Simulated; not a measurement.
Effect of Se vacancy, symmetric start on SnSe

The parent structure is a 16-atom supercell of SnSe in the GeS type structure (space group Pnma, No. 62; a = 11.536 Å, b = 4.121 Å, c = 4.578 Å; layered, stacked along the Cartesian x axis) at its relaxed geometry.

It is then changed as follows: one Se atom is removed, atoms relaxed at fixed cell.

Method: Kohn–Sham DFT with the r2SCAN+rVV10 functional, run with PAW and 500 eV plane waves, no spin-orbit coupling. Γ-centred 2×4×4 mesh, Fermi–Dirac width 0.01 eV.

```json
{
 "energy_gained_by_relaxation": "0.39 eV"
}
```

Final structure:

```
Sn8Se7
1.0
   11.53579     0.00000     0.00000
    0.00000     4.12093    -4.57816
    0.00000     4.12093     4.57816
Sn Se
8 7
Cartesian
  1.29177   1.03023   0.46696
  1.36789   5.15117   0.50223
  4.37487   3.07968   2.78589
  4.37487   3.10172  -1.79227
 10.05808   7.00438  -0.71678
 10.05808   3.29795  -0.71678
  7.69057   5.15117  -2.47640
  7.12036   5.15117   1.80422
  9.82399   5.15117   2.21992
  7.46552   7.29792   0.05626
  7.46552   3.00441   0.05626
  1.64166   3.07381   2.32494
  1.64166   3.10759  -2.25322
  3.99336   1.03023   0.03517
  4.07208   5.15117   0.05986
```

The cell is small, so the values are those of an ordered compound at a high defect concentration; dilute-limit values will differ. The defect started on the symmetric site and kept its symmetry, so it may sit on a saddle. Seeded moments were not kept for Se vacancy. The defect cell is spin-polarised and ends with 0.0 μB.
